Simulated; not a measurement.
Slabs of growing thickness of the unreconstructed (111) surface of fcc Ag, cut through 3 bonds a cell: one cell (area 7.452 Å²), one k-mesh (15x15x1), Fermi-Dirac smearing 0.1 eV, no spin, all atoms relaxed, both faces alike. ε = E − N × (-7590.51 eV), an offset taken to keep the numbers short.

Method: PBE (plane waves to 420 eV, PAW).

```
atoms N  ε (eV)  work function (eV)
-------  ------  ------------------
4         0.535                4.45
5         0.464                4.46
6         0.447                4.45
7         0.382                4.40
9         0.310                4.40
11        0.226                4.42
15            ?                4.41
```

Fit ε = 2Aγ + N δ to the rows given, find the surface energy γ and predict ε for the thickest slab.

Least squares gives δ = -0.0428 eV an atom and an intercept of 0.694 eV, so γ = 0.694/(2 × 7.452) eV/Å² × 16.02 = 0.75 J/m². For N = 15: 0.694 + 15 × (-0.0428) = 0.052 eV; the run gave 0.056 eV, 0.004 eV from the prediction. Against a separate bulk run in a cell laid along the same planes the thickest slab gives γ = 0.73 J/m².

Left out: N = 2, N = 3 (under 5 Å); 2 runs of this family that did not converge or found no flat vacuum level.
